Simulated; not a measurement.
We consider SmIn3 (Pm-3m, No. 221), described by PBEsol (PAW).

Numerical settings: plane-wave cutoff 520 eV, 12×12×12 k mesh, Fermi–Dirac smearing 0.05 eV, spin-polarised with parallel moments, scalar-relativistic PAW data made under PBE.

Cell (relaxed at this level):

```yaml
crystal:
  lattice:
    - [4.63016, 0.00000, 0.00000]
    - [0.00000, 4.63016, 0.00000]
    - [0.00000, 0.00000, 4.63016]
  atoms:
    - { symbol: Sm, position: [0.00000, 0.00000, 0.00000] }
    - { symbol: In, position: [0.00000, 0.50000, 0.50000] }
    - { symbol: In, position: [0.50000, 0.00000, 0.50000] }
    - { symbol: In, position: [0.50000, 0.50000, 0.00000] }
```

Task: Give the computed bulk modulus.

Result: 
- bulk modulus = 52.7 GPa

The run finds no gap.

Note: the magnetic order was assumed, not searched for or taken from measurement; the bulk modulus is −V dP/dV from two relaxed cells at ±2 % in volume; the 4f shell is treated without U or exact exchange, so its levels and filling can be wrong.

The run started spin-polarised and ended ferromagnetic, with 5.95 μB per cell.

Spin–orbit coupling is not included.

The computed numbers hold no vibrational or temperature effects.
